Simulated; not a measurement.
Several settings converged on the (100) slab of AlB2 (cut from a parent of space group no. 191; 9 atoms in the cell)

```xyz
9
Lattice="3.0010 0.0000 0.0000 0.0000 3.2502 0.0000 0.0000 0.0000 20.9304" Properties=species:S:1:pos:R:3 pbc="T T T"
Al     0.7502     0.0000     7.8663
B      2.2507     1.6251     7.0000
B      2.2507     1.6251     8.7326
Al     2.2507     0.0000    10.4652
B      0.7502     1.6251     9.5989
B      0.7502     1.6251    11.3315
Al     0.7502     0.0000    13.0641
B      2.2507     1.6251    12.1978
B      2.2507     1.6251    13.9304
```

Base method: PBEsol, PAW files made with PBE (plane waves).

Base settings: basis.ecutwfc = 420 eV; kpoints.mp_grid.grid = 10 9 1; hamiltonian.xc = pbesol; hamiltonian.pseudopotentials = {kind: paw} (the program's default PAW files); scf.occupations.method = gaussian; scf.occupations.width = 0.1 eV.

The count of work is k-points × plane waves × bands × iterations; it is no time. 

**The plane-wave cutoff**

The mesh stays at the base's, so the ladder's end is converged at best in this setting alone.

Only quantities that move along the ladder and can be compared are tabulated.

| basis.ecutwfc | free energy less the last step's (meV/atom) | largest difference of a force vector from the last step's (eV/Å) | count of work / last |
|---|---|---|---|
| 210 eV | 293.27 | 0.330 | 0.13 |
| 250 eV | 122.78 | 0.046 | 0.16 |
| 295 eV | 39.90 | 0.012 | 0.21 |
| 355 eV | 6.42 | 0.004 | 0.31 |
| 420 eV | 0.70 | 0.001 | 0.35 |
| 505 eV | 0.20 | 0.000 | 0.46 |
| 630 eV | 0.09 | 0.000 | 0.65 |
| 840 eV | 0.00 | 0.000 | 1.0 |

Coarsest basis.ecutwfc that holds the free energy within 0.5 meV/atom of the last step, with all finer ones: 505 eV; the step before is off by 0.70 meV/atom.

Coarsest basis.ecutwfc that holds the forces within 0.01 eV/Å of the last step, with all finer ones: 355 eV, at 0.31 of the last step's count of work; the step before is off by 0.012 eV/Å.

**The depth of the relaxed slab**

On a (100) slab of AlB2 (cut from a parent of space group no. 191; 3 atoms in the cell), and deeper slabs.

In this ladder: relax = atoms; relax.f_tol = 0.02 eV/Å.

Surface energy = (E_slab − N e_bulk)/2A, with e_bulk from the bulk crystal on its finest mesh (715 k-points); errors per atom of slab and bulk, whose meshes differ, grow with N.

The mesh stays at the base's, so the ladder's end is converged at best in this setting alone.

Only quantities that move along the ladder and can be compared are tabulated.

```csv
atoms,surface energy (J/m²),relaxation steps
3,4.097,5
6,3.876,7
12,3.567,8
15,3.473,8
```

Smallest size that holds the surface energy within 0.05 J/m²: not settled: the last two steps still differ by 0.094 J/m², over half the tolerance, so the ladder does not show it.

On the base run: the starting cell has typed, rounded lattice constants, without a prior relaxation at this level. The slab is cut from that crystal, and its faces are unrelaxed. Its lattice was rescaled by up to half a per cent. Spin polarisation is off, though cut faces can carry moments; the slab shows no gap. In the base run, forces exceed 1 eV/Å.

Keys are those of the program.
